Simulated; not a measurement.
Start of a relaxation of rock-salt TaN (1 1 0) on 3C silicon carbide (1 1 0) (film strained to the substrate, started from cuts of the bulks and a machine-learned relaxation), prepared with a machine-learned potential:

```xyz
32
Lattice="3.0971 0.0000 -0.0514 3.0971 4.3800 -0.3141 -0.9710 -1.9901 25.8567" Properties=species:S:1:pos:R:3 pbc="T T T"
C      0.8069     0.2810     0.7439
C      2.3708     2.6523     2.2123
C      0.8215     0.5450     3.8968
C      2.3703     2.8244     5.2953
C      0.8365     0.7158     6.9938
C      2.4210     2.9881     8.3799
C      0.9163     0.8797    10.0761
C      2.5098     3.1529    11.4677
C      1.0072     1.0657    13.1429
C      2.6019     3.3166    14.5716
Si     0.8235    -0.6374     2.4254
Si     2.3565     1.4209     0.8260
Si     0.8212    -0.4638     5.5165
Si     2.3703     1.6337     3.8348
Si     0.8718    -0.3003     8.5982
Si     2.3842     1.8075     6.9029
Si     0.9591    -0.1418    11.6695
Si     2.4642     1.9728     9.9829
Si     1.0509    -0.0229    14.6665
Si     2.5544     2.1519    13.0694
N      2.7285     1.3465    16.9806
N      1.1965    -0.7642    18.5554
N      2.8099     1.7795    19.9861
N      1.2915    -0.5278    21.7222
N      2.8853     2.0809    23.0928
N      1.3622    -0.0478    24.9031
Ta     4.3058     1.4182    18.2963
Ta     2.6784    -0.8799    16.9356
Ta     4.4067     1.6649    21.5099
Ta     2.7999    -0.4179    20.0985
Ta     4.4605     2.0144    24.5842
Ta     2.8856    -0.1145    23.2648
```

These are PBE (plane waves to 420 eV, PAW) values and carry that method's errors. No spin–orbit coupling; the runs are not spin-polarised. Its k-point mesh 12×7×1, Fermi–Dirac width 0.05 eV.

Held fixed: cell quantities a, b, gamma; free forces relaxed under 0.04 eV/Å.

Problem. What does it relax into, and how much energy is released?

Solution. The energy falls by 0.845 eV, and the end has space group P1.

```xyz
32
Lattice="3.0970 -0.0006 -0.0608 3.0970 4.3795 -0.3233 -1.0498 -1.9889 25.8468" Properties=species:S:1:pos:R:3 pbc="T T T"
C      0.7613     0.2034     0.7914
C      2.3407     2.5289     2.2143
C      0.8219     0.4128     3.9020
C      2.4008     2.6969     5.2903
C      0.8826     0.5988     6.9949
C      2.4617     2.8812     8.3786
C      0.9438     0.7847    10.0853
C      2.5229     3.0643    11.4690
C      1.0053     0.9859    13.1736
C      2.5833     3.2465    14.5014
Si     0.7909    -0.7662     2.4052
Si     2.3104     1.3312     0.8011
Si     0.8519    -0.5882     5.5174
Si     2.3703     1.5050     3.8229
Si     0.9129    -0.4040     8.6090
Si     2.4308     1.6934     6.9040
Si     0.9741    -0.2234    11.6952
Si     2.4920     1.8791     9.9927
Si     1.0328    -0.1401    14.6783
Si     2.5535     2.0617    13.0884
N      2.6350     1.6366    17.0079
N      1.1035    -0.4645    18.5143
N      2.6976     2.0435    19.9322
N      1.1615    -0.3522    21.7332
N      2.7493     2.1305    22.9326
N      1.2265    -0.1198    24.9372
Ta     4.2122     1.6931    18.3547
Ta     2.6268    -0.5115    16.8007
Ta     4.2753     1.8312    21.3871
Ta     2.6793    -0.1783    20.1120
Ta     4.3219     1.9974    24.4378
Ta     2.7428    -0.0582    23.3323
```
